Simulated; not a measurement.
This input is the reference run, HfO₂ (space group P4_2/nmc, No. 137), computed with plane-wave PAW DFT at the PBEsol level (420 eV), spin-orbit coupling left out, earlier PAW set:

Input:
```yaml
crystal:
  lattice:
    - [3.5675306354, 0, 0]
    - [0, 3.5675306354, 0]
    - [0, 0, 5.1666940962]
  atoms:
    - { symbol: Hf, position: [0, 0, 0] }
    - { symbol: Hf, position: [0.5, 0.5, 0.5] }
    - { symbol: O, position: [0, 0.5, 0.2000992085] }
    - { symbol: O, position: [0, 0.5, 0.7000992085] }
    - { symbol: O, position: [0.5, 0, 0.2999007915] }
    - { symbol: O, position: [0.5, 0, 0.7999007915] }
basis: { ecutwfc: 420, ecutrho_ratio: 4, xc_grid: 2, fft_grid_basis: typed }
kpoints: { mp_grid: { grid: [9, 9, 7] } }
hamiltonian:
  xc: pbesol
  dispersion: none
  pseudopotentials: { paw: { folder: ./paw }, kind: paw }
scf: { occupations: { method: fermi_dirac, width: 0.05 }, convergence: { dr2_threshold: 0.0000000006 } }
output: { forces: true, stress: true }
```

Question: Write the input for this change: uniaxial strain ε_xx = +5.25 %, all other strain components held at zero; the atoms relax in the strained cell.

Answer: 
Input:
```yaml
crystal:
  lattice:
    - [3.7548259938, 0, 0]
    - [0, 3.5675306354, 0]
    - [0, 0, 5.1666940962]
  atoms:
    - { symbol: Hf, position: [0, 0, 0] }
    - { symbol: Hf, position: [0.5, 0.5, 0.5] }
    - { symbol: O, position: [0, 0.5, 0.2000992085] }
    - { symbol: O, position: [0, 0.5, 0.7000992085] }
    - { symbol: O, position: [0.5, 0, 0.2999007915] }
    - { symbol: O, position: [0.5, 0, 0.7999007915] }
basis: { ecutwfc: 420, ecutrho_ratio: 4, xc_grid: 2, fft_grid_basis: typed }
kpoints: { mp_grid: { grid: [9, 9, 7] } }
hamiltonian:
  xc: pbesol
  dispersion: none
  pseudopotentials: { paw: { folder: ./paw }, kind: paw }
scf: { occupations: { method: fermi_dirac, width: 0.05 }, convergence: { dr2_threshold: 0.0000000006 } }
relax: { f_tol: 0.005, max_steps: 50 }
output: { forces: true, stress: true }
checkpoint: { write: state.ck, write_every: 1000 }
```
This is the input that was run.

No phonon test of stability was made. This is not the structure that HfO2 has at room temperature and ambient pressure.
